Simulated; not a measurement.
CuI (zinc blende) at 300 K, 64 atoms, volume 28.97 Å³/atom; thermal frames from MD with PBE. The pressure at this volume was computed (plane waves, PAW, no spin polarisation or spin-orbit coupling; kinetic part included, and PBE's shift on a denser k-mesh applied to all levels; other levels by their shift from PBE on one or two frames; iodine's 4d electrons are frozen in the core under PBE and in the valence at the other levels, so the shifts hold this change as well as the functional's; cutoff 500 eV for r2SCAN and 420 eV for the others, not checked against higher ones). Each level's own volume at zero pressure follows from V0 = V(1 + B'P/B)^(1/B') with B' = 4.5 and the measured B = 36.6 GPa (as listed in Abhijith M. Gopakumar, M. K. Gupta, R. Mittal et al., Physical Chemistry Chemical Physics (2017), arXiv:1612.07068, Tables I, II). Measured volume (room or unstated temperature): 27.72 Å³/atom (as listed in arXiv:2305.18931). Nuclei are classical, so zero-point expansion is missing. Unmarked implied volumes are good to about 1 % (a guess).

Task: Which levels make the cell too large, which too small, and which comes closest?

Result: 
```csv
level,P (GPa),implied V0 (Å³/atom),"miss (%, to the nearest half)"
PBE,-0.2,28.8,+4.0
r2SCAN,-1.3,27.9,+0.5
HSE06,0.1,29.0,+4.5
```
Too large by over 1 %: PBE, HSE06. Too small by over 1 %: none. Closest: r2SCAN.

The program is a first-principles code.
